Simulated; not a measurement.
Adsorption energy and surface dipole of H on the 1x1 (0001) surface of Ti3Al (cut with top plane Al + 3 Ti), one in a 1x1 cell, started at the site 'hollow Al-Ti-Ti over Ti at depth 2.3 Å', worked from the runs' numbers; total energies count from the potentials' own zero.

Host crystal: Ti3Al, a metal or without a clear band gap (PBE).

The numbers are results of PBE (plane waves to 420 eV, PAW), not measurements.

Set-up: 17 atoms, 7.1 Å thick at the start under the adsorbate (thin: gaps and levels are the slab's own); mesh 6x6x1; 0.1 eV smearing; dipole correction on; 8 atoms held, the rest relaxed; held to the start's symmetry, so lower structures may exist; no spin, no spin-orbit, no U, no dispersion correction. At the end it is bonded to 3 Ti. In PBE it is, or lies within 0.03 eV of, the lowest of the starts that converged.

```
quantity                                                            value
----------------------------------------------------------  -------------
slab with the adsorbate                                     -32160.568 eV
clean slab, same cell and mesh                              -32143.495 eV
reference, ½ H2(g)                                             -15.872 eV
area of the cell                                                 28.69 Å²
change of the step from the bottom to the top vacuum level       0.032 eV
```

Q: What is the adsorption energy against this reference?

A: E(slab + adsorbate) − E(slab) − E(reference) = -1.20 eV, so in this state the adsorbate is more stable than in the reference, at a coverage of 3.49 a nm².
